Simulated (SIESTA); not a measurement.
SIESTA is run on a (001) slab of Lu (cut from a parent of space group no. 194; 4 atoms in the cell), and the run fails. The aim is a self-consistent single point with DFT, GGA PBE, numerical atomic orbitals TZP, PseudoDojo PBE standard norm-conserving potentials (rewritten from UPF to PSML).

The input file:

```
# files in the folder: Lu.psml (PseudoDojo PBE standard)
SystemName  Lu
SystemLabel lu

NumberOfAtoms                4
NumberOfSpecies              1
%block ChemicalSpeciesLabel
  1 71 Lu
%endblock ChemicalSpeciesLabel
LatticeConstant              1.0 Bohr
%block LatticeVectors
     6.531808114    0.000000000    0.000000000
    -3.265904057    5.656711851    0.000000000
     0.000000000    0.000000000   45.673168651
%endblock LatticeVectors
AtomicCoordinatesFormat      Bohr
%block AtomicCoordinatesAndAtomicSpecies
    -0.000003266    3.771143119   20.263723389  1
     3.265907323    1.885568731   15.117818824  1
    -0.000003266    3.771143119   30.555349828  1
     3.265907323    1.885568731   25.409445262  1
%endblock AtomicCoordinatesAndAtomicSpecies

XC.functional                GGA
XC.authors                   PBE
PAO.BasisSize                TZP
PAO.EnergyShift              0.005 Ry
MeshCutoff                   400 Ry
%block kgrid.MonkhorstPack
    9   0   0  0.0
    0   9   0  0.0
    0   0   1  0.0
%endblock kgrid.MonkhorstPack
OccupationFunction           MP
OccupationMPOrder            0
ElectronicTemperature        136.0 meV

MaxSCFIterations             3
SCF.MustConverge             false
SCF.Mixer.Method             Broyden
SCF.Mixer.Weight             0.1
SCF.Mixer.History            8
SCF.DM.Tolerance             1.0E-05
Diag.ParallelOverK           true
WriteForces                  true
```

Output (repeated stretches shortened):

```
        iscf     Eharris(eV)        E_KS(eV)     FreeEng(eV)     dDmax    Ef(eV) dHmax(eV)
   scf:    1   -26766.039739   -26809.636705   -26809.694560  2.995422 -3.868729 19.569264
   scf:    2   -26648.909745   -26777.913707   -26778.015178  0.304508 -3.072996 45.250003
   scf:    3   -26814.423408   -26821.738916   -26821.807195  0.178591 -3.444569  3.722104
SCF_NOT_CONV: SCF did not converge  in maximum number of steps.
SCF_NOT_CONV: SCF did not converge  in maximum number of steps.
Geom step, scf iteration, dDmax, dHmax:    0     3      0.178591     0.273570
Geom step, scf iteration, dDmax, dHmax:    0     3      0.178591     0.273570

Using DM_out to compute the final energy and forces

   [... lines left out ...]
siesta: FreeEng =    -26821.807195
   [... lines left out ...]
siesta:      3    0.000004   -0.000002    0.298676
siesta:      4    0.000013   -0.000009    0.592253
siesta: ----------------------------------------
siesta:    Tot   -0.000000   -0.000000   -0.000000

siesta: Stress tensor (static) (eV/Ang**3):
siesta:    -0.010380    0.000084   -0.000000
siesta:     0.000084   -0.010283    0.000000
siesta:    -0.000000    0.000000   -0.016205

siesta: Cell volume =        250.070243 Ang**3

siesta: Pressure (static):
siesta:                Solid            Molecule  Units
siesta:           0.00013385          0.00007501  Ry/Bohr**3
siesta:           0.01228946          0.00688742  eV/Ang**3
siesta:          19.68989233         11.03486961  kBar

siesta: Electric dipole (a.u.)  =    0.000000    0.000000    0.000001
siesta: Electric dipole (Debye) =    0.000000    0.000000    0.000003
```

Problem. Diagnose the run.

Solution. The fault is an iteration limit that is too low, with the stop on failure switched off. The program then goes on with a density that is not self-consistent. To fix it, raise the limit and let the run stop on failure. The run ended unconverged after 3 iterations.

The sound input it was made from differs as follows (other fixes are possible):
```diff
-MaxSCFIterations             3
-SCF.MustConverge             false
+MaxSCFIterations             150
```

With that input, the run converged in 25 iterations: free energy E − TS -26823.4141 eV; Fermi level (on the code's own zero) -3.55 eV; pressure averaged over the cell with its vacuum -0.81 GPa; largest force (vector length) 0.113 eV/Å (DFT, GGA PBE, numerical atomic orbitals TZP, PseudoDojo PBE standard norm-conserving potentials (rewritten from UPF to PSML)).

On the sound input: the starting cell comes from a database of computed structures (which also holds hypothetical and non-ambient phases and stackings), without a prior relaxation at this level. The slab is cut from that crystal, and its faces are unrelaxed. Its lattice was rescaled in the plane by a random factor within 2.5 % of one. Values carry the incompleteness of an atom-centred basis.
